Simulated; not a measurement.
Consider ZrC in the rock salt structure (space group Fm-3m, No. 225; a = 4.709 Å; relaxed with 0.1 eV smearing). Axes: x, y, z lie along the cube axes.

Calculations: PBE/PAW, spin-orbit coupling left out.

One thing is altered: the cell is stretched by 2.00 % along z with no lateral relaxation, atoms relaxed at fixed cell.

### Question
Predict the stress tensor and what it implies for the stiffness.

### Answer
Stress of the strained cell less that of the base (GPa, compression positive):
```
   -2.0     0.0     0.0
    0.0    -2.0     0.0
    0.0     0.0    -8.2
```

Then −Δσ_ii/ε with ε = 0.0200 gives secant stiffness values (nonlinear terms included at this strain): C33 ≈ 412 GPa, C13 ≈ 99 GPa and C23 ≈ 99 GPa.

As a check, the harmonic strain energy −½ V₀ Δσ:ε is 6.7 meV/atom; the computed energy rise is 7.0 meV/atom.

Whether these cells are dynamically stable was not tested. The final runs are not spin-polarised.
